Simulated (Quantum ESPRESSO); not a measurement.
**Short convergence ladders for VFe (P4mm, 2 atoms in the cell)**

```xyz
2
Lattice="2.9248 0.0000 0.0000 0.0000 2.9248 0.0000 0.0000 0.0000 2.9248" Properties=species:S:1:pos:R:3 pbc="T T T"
V      1.4624     1.4624     1.5124
Fe     0.0000     0.0000     0.0000
```
Moments meant for the start (each program seeds them in its own way; μB, in the order of the atoms V Fe): 2.0 4.0.

Base method: PBEsol, GBRV 1.5 ultrasoft (PBESOL) pseudopotentials (plane waves; Quantum ESPRESSO).

Base settings: ecutwfc = 50 Ry; ecutrho = 400 Ry; occupations = smearing; smearing = gaussian; degauss = 0.0073499 Ry; nspin = 2; potentials = {V: v_pbesol_v1.4.uspp.F.UPF, Fe: fe_pbesol_v1.5.uspp.F.UPF}; K_POINTS = automatic 5 5 5 0 0 0; conv_thr = 1e-11 Ry; mixing_beta = 0.5.

The count of work is k-points × plane waves × bands × iterations; it is no time. 

**The k-point mesh**

The second cell is the first with its lattice scaled by 0.98.

Only quantities that move along the ladder and can be compared are tabulated.

The magnetic state is not the same in all runs (site moments differ, or a search went on to a lower state), so steps between rows are not convergence errors alone.

| K_POINTS | free energy less the last step's (meV/atom) | energy of the compressed cell less the first (meV/atom) | pressure (GPa) | largest difference of a force vector from the last step's (eV/Å) | net moment (μB/atom) | count of work / last |
|---|---|---|---|---|---|---|
| automatic 2 2 2 0 0 0 | 720.99 | -27.12 | -9.77 | 0.201 | 1.250 | 0.031 |
| automatic 4 4 4 0 0 0 | -26.12 | -42.57 | -13.91 | 0.060 | 0.495 | 0.092 |
| automatic 5 5 5 0 0 0 | 14.61 | -55.38 | -16.71 | 0.042 | 0.450 | 0.087 |
| automatic 7 7 7 0 0 0 | 2.30 | -52.73 | -15.80 | 0.012 | 0.435 | 0.20 |
| automatic 9 9 9 0 0 0 | -0.36 | -50.32 | -15.52 | 0.016 | 0.400 | 0.40 |
| automatic 13 13 13 0 0 0 | 0.00 | -51.32 | -15.75 | 0.000 | 0.410 | 1.0 |

Coarsest K_POINTS that holds the pressure within 0.5 GPa of the last step, with all finer ones: automatic 7 7 7 0 0 0, at 0.20 of the last step's count of work; the step before is off by 0.97 GPa.

Coarsest K_POINTS that holds the energy of the compressed cell less the first within 2 meV/atom: not settled: the last two steps still differ by 1.0 meV/atom, over half the tolerance, so the ladder does not show it.

Coarsest K_POINTS that holds the net moment within 0.02 μB/atom of the last step, with all finer ones: automatic 9 9 9 0 0 0, at 0.40 of the last step's count of work; the step before is off by 0.025 μB/atom.

**The k-point mesh at a smearing width of 0.05 eV**

In this ladder: degauss = 0.0036749 Ry.

The second cell is the first with its lattice scaled by 0.98.

Only quantities that move along the ladder and can be compared are tabulated.

```tsv
K_POINTS	free energy less the last step's (meV/atom)	energy of the compressed cell less the first (meV/atom)	pressure (GPa)	largest difference of a force vector from the last step's (eV/Å)	net moment (μB/atom)	count of work / last
automatic 4 4 4 0 0 0	-25.58	-41.45	-13.79	0.058	0.500	0.069
automatic 6 6 6 0 0 0	-6.74	-50.74	-15.74	0.001	0.410	0.15
automatic 8 8 8 0 0 0	-0.64	-51.56	-16.19	0.008	0.395	0.30
automatic 12 12 12 0 0 0	0.13	-50.57	-15.44	0.008	0.425	0.72
automatic 15 15 15 0 0 0	0.00	-50.59	-15.66	0.000	0.415	1.0
```

Coarsest K_POINTS that holds the net moment within 0.05 μB/atom of the last step, with all finer ones: automatic 6 6 6 0 0 0, at 0.15 of the last step's count of work; the step before is off by 0.085 μB/atom.

Coarsest K_POINTS that holds the free energy within 0.5 meV/atom of the last step, with all finer ones: automatic 12 12 12 0 0 0; the step before is off by 0.64 meV/atom.

Coarsest K_POINTS that holds the pressure within 1 GPa of the last step, with all finer ones: automatic 6 6 6 0 0 0, at 0.15 of the last step's count of work; the step before is off by 1.9 GPa.

The energy difference between the two cells stays within 1 meV/atom of the last step's from automatic 6 6 6 0 0 0 on, the total only from automatic 8 8 8 0 0 0 on: at 6 6 6 most of the error is common to both cells and cancels. This is no rule: at 8 8 8 the difference is further off than the total.

**The number of bands**

The mesh stays at the base's, so the ladder's end is converged at best in this setting alone.

Only quantities that move along the ladder and can be compared are tabulated.

| nbnd | free energy less the last step's (meV/atom) | pressure (GPa) | largest difference of a force vector from the last step's (eV/Å) | net moment (μB/atom) | count of work / last |
|---|---|---|---|---|---|
| 15 | 42.06 | -18.37 | 0.141 | 0.260 | 1.0 |
| 16 | 0.01 | -16.72 | 0.000 | 0.450 | 0.57 |
| 17 | 0.00 | -16.71 | 0.000 | 0.450 | 0.56 |
| 19 | 0.00 | -16.71 | 0.000 | 0.450 | 0.43 |
| 25 | 0.00 | -16.71 | 0.000 | 0.450 | 0.56 |
| 47 | 0.00 | -16.72 | 0.000 | 0.450 | 1.0 |

Coarsest nbnd that holds the free energy within 5 meV/atom of the last step, with all finer ones: 16; the step before is off by 42 meV/atom.

Coarsest nbnd that holds the net moment within 0.05 μB/atom of the last step, with all finer ones: 16; the step before is off by 0.19 μB/atom.

Coarsest nbnd that holds the forces within 0.005 eV/Å of the last step, with all finer ones: 16; the step before is off by 0.14 eV/Å.

On the base run: the starting cell comes from a database of computed structures (which also holds hypothetical and non-ambient phases and stackings), without a prior relaxation at this level. Its lattice was rescaled by up to half a per cent. One atom was moved a little off its site on purpose. The moments of V and Fe were meant to start parallel; an antiparallel order is also possible in this cell, and no start from it is shown. In the base run, with a pressure of about -17 GPa the cell is away from its equilibrium volume at this level. Without a gap this mesh is coarse (it stands for a supercell whose shortest vector is 15 Å).
